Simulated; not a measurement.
Start from CuAu (space group P4/mmm, No. 123; relaxed with 0.1 eV smearing).

```
CELL_PARAMETERS angstrom
      2.81285     0.00000     0.00000
      0.00000     2.81285     0.00000
      0.00000     0.00000     3.59296
ATOMIC_POSITIONS crystal
  Cu 0.00000 0.00000 0.00000
  Au 0.50000 0.50000 0.50000
```

Cartesian axes are those of the cell as printed.

Calculations: PBEsol, no spin-orbit coupling.

For the base:

The shortest interatomic distance is 2.680 Å. The pressure comes out as 0.0 GPa.

The change: the cell is compressed by 3.00 % along x with no lateral relaxation, atoms relaxed at fixed cell.

Problem. What happens to the shortest interatomic distance?

Solution. The shortest interatomic distance falls by 0.022 Å (2.680 Å → 2.658 Å).

Problem. How does this affect the pressure?

Solution. The pressure (mean of the normal stresses, compression positive) goes from zero to 5.9 GPa.

Problem. Predict the new energy relative to the base.

Solution. The energy rises by 9.6 meV/atom.

The compressed cell carries an imposed strain; the base is relaxed. Stability against distortions was not tested. All final runs are without spin polarisation.
